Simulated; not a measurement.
Defect: F vacancy in MgF2 (Pnnm), charge state +1. Computed with PBE, PAW (plane waves to 420 eV).

Cell of 72 host sites held at the relaxed PBE lattice; the Γ point alone; Fermi-Dirac width 0.01 eV, spin-restricted; finite-size errors left in. Energies are static. The charge state is imposed; whether it is stable for some Fermi level was not computed. Forms of the defect that were not tried may lie lower.

Barriers: single points on a 2×2×2 k-point mesh shifted by half a step at the bands' geometries.

The step: one F atom jumps into the vacancy from a nearby F site. Atoms about the jump, Cartesian Å from the middle of the jump, before and after:

```
atom     x0     y0     z0     x1     y1     z1
----  -----  -----  -----  -----  -----  -----
F1    -1.11   0.23  -0.73   1.11  -0.23   0.73
Mg2   -0.44   1.37   0.75  -0.12   1.32   0.91
Mg3    2.23  -1.31  -0.95   2.09  -1.18  -0.79
Mg4   -0.23   1.16  -2.33  -0.11   1.32  -2.50
F5     0.70   2.03  -0.72   0.57   2.01  -0.79
F6     1.20  -0.28  -2.31   1.11  -0.23  -2.31
F7     0.68  -2.53  -0.76   0.68  -2.61  -0.80
F8    -1.11   0.23   2.23  -1.15   0.29   2.27
F9    -1.69  -2.10   0.76  -1.65  -2.02   0.69
Mg10  -2.60  -1.17  -0.79  -2.79  -1.35  -0.79
F11   -1.67  -2.08  -2.33  -1.65  -2.02  -2.27
F12   -1.77   2.70   0.75  -1.66   2.55   0.72
F13    3.46   0.25  -0.76   3.52   0.24  -0.79
F14    0.70   2.03   2.24   0.72   2.16   2.40
F15    2.92  -1.99   0.75   3.00  -2.09   0.76
F16   -3.52  -0.23   0.75  -3.46  -0.22   0.69
Mg17  -0.27  -3.52   0.75  -0.25  -3.52   0.75
F18    0.69  -2.54   2.27   0.66  -2.59   2.29
F19   -1.66   2.59  -2.30  -1.66   2.55  -2.31
F20   -1.15   0.25  -3.88  -1.15   0.29  -3.85
Mg21   2.24  -1.31   2.46   2.09  -1.18   2.30
Mg22  -2.60  -1.17   2.30  -2.58  -1.15   2.29
F23   -3.52  -0.24  -2.32  -3.45  -0.21  -2.27
```

Question: Give the saddle-point geometry and the barrier.

Answer: 
| atom | x | y | z |
|---|---|---|---|
| F1 | -0.01 | -0.11 | -0.31 |
| Mg2 | -0.28 | 1.41 | 0.82 |
| Mg3 | 1.95 | -1.15 | -0.91 |
| Mg4 | -0.10 | 1.27 | -2.37 |
| F5 | 0.62 | 2.25 | -0.79 |
| F6 | 1.25 | -0.17 | -2.49 |
| F7 | 0.68 | -2.65 | -0.82 |
| F8 | -1.11 | 0.28 | 2.28 |
| F9 | -1.71 | -2.13 | 0.76 |
| Mg10 | -2.67 | -1.32 | -0.77 |
| F11 | -1.64 | -2.05 | -2.30 |
| F12 | -1.76 | 2.62 | 0.73 |
| F13 | 3.41 | 0.28 | -0.76 |
| F14 | 0.75 | 2.08 | 2.31 |
| F15 | 2.85 | -1.96 | 0.71 |
| F16 | -3.44 | -0.20 | 0.69 |
| Mg17 | -0.26 | -3.53 | 0.74 |
| F18 | 0.66 | -2.54 | 2.27 |
| F19 | -1.67 | 2.53 | -2.28 |
| F20 | -1.12 | 0.28 | -3.83 |
| Mg21 | 2.21 | -1.30 | 2.43 |
| Mg22 | -2.57 | -1.14 | 2.30 |
| F23 | -3.45 | -0.21 | -2.25 |
It lies 0.71 eV above the start and 0.71 eV above the end. The saddle point's order was not checked.
